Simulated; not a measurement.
A (0001) superlattice of 9 layers of AlN and 5 of GaN (both in the wurtzite type), in-plane lattice that of AlN; the cell holds Al9N14Ga5. The layers are 22.6 Å (AlN) and 13.3 Å (GaN) thick, and the averaged potential energy of an electron has a slope of +3.5 MV/cm × e in AlN.

These are PBE (plane waves to 420 eV, PAW) values and carry that method's errors. Spin–orbit coupling is left out. Its k-point mesh 9×9×1, Fermi–Dirac width 0.01 eV.

Q: What slope does periodicity ask of GaN, and what drop builds up across AlN?

A: The potential must return over a period, so the slope in GaN is −(+3.5) × 22.6 / 13.3, about -6 MV/cm × e, if the steps at the two interfaces cancel; the supercell shows -5.5. The drop across AlN is 0.79 eV.
